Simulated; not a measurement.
Consider a 16-atom cell of Zn(O,S) started in the wurtzite structure, site fractions O 0.625, S 0.375, short-range order -0.07 in the first shell of the mixed sites (0 is random, a negative value favours unlike neighbours), space group P1 at the end. Its start:

```yaml
crystal:
  lattice:
    - [7.02072, -0.00542, 0.00000]
    - [-0.00469, 6.04277, -0.00151]
    - [0.00000, -0.00141, 5.64288]
  atoms:
    - { symbol: Zn, position: [0.00462, 0.34282, 0.01384] }
    - { symbol: Zn, position: [0.49718, 0.28608, 0.95925] }
    - { symbol: Zn, position: [0.21684, 0.85105, 0.01897] }
    - { symbol: Zn, position: [0.78177, 0.85121, 0.96037] }
    - { symbol: Zn, position: [0.21754, 0.14190, 0.52007] }
    - { symbol: Zn, position: [0.78091, 0.19646, 0.52402] }
    - { symbol: Zn, position: [0.47418, 0.69338, 0.47018] }
    - { symbol: Zn, position: [0.02851, 0.63994, 0.52078] }
    - { symbol: O, position: [0.01170, 0.33710, 0.37614] }
    - { symbol: S, position: [0.48983, 0.31842, 0.37495] }
    - { symbol: O, position: [0.22917, 0.83847, 0.37555] }
    - { symbol: S, position: [0.76871, 0.83746, 0.37606] }
    - { symbol: O, position: [0.22736, 0.15993, 0.87924] }
    - { symbol: O, position: [0.77144, 0.17785, 0.87862] }
    - { symbol: S, position: [0.49115, 0.67181, 0.88105] }
    - { symbol: O, position: [0.00909, 0.65613, 0.87891] }
```

The mixing enthalpy is taken against the end members in the wurtzite type (which need not be the stable form of ZnS), relaxed in the same cell and mesh.

Method: PBE (plane waves to 420 eV, PAW). Spin–orbit coupling is left out; PBE gaps are too small against experiment. Its k-point mesh 3×4×4, Fermi–Dirac width 0.01 eV.

```tsv
end member	weight	volume per atom (Å³)	PBE gap (eV)
ZnO	0.625	12.33	0.74
ZnS	0.375	20.18	2.08
```

Task: Predict the alloy's volume, bond lengths, mixing enthalpy and gap.

Result: 
- volume per atom = 14.84 Å³
- O–Zn bonds = 2.031 Å on average, from 1.974 to 2.084 (20)
- S–Zn bonds = 2.325 Å on average, from 2.307 to 2.365 (12)
- mixing enthalpy per site of the mixed sublattice = 127 meV
- departure of the mean lattice parameter from Vegard's line = -0.3 %
- PBE gap over the mesh and listed points off it = 1.07 eV
- gap bowing from this cell (PBE) = 0.8 eV
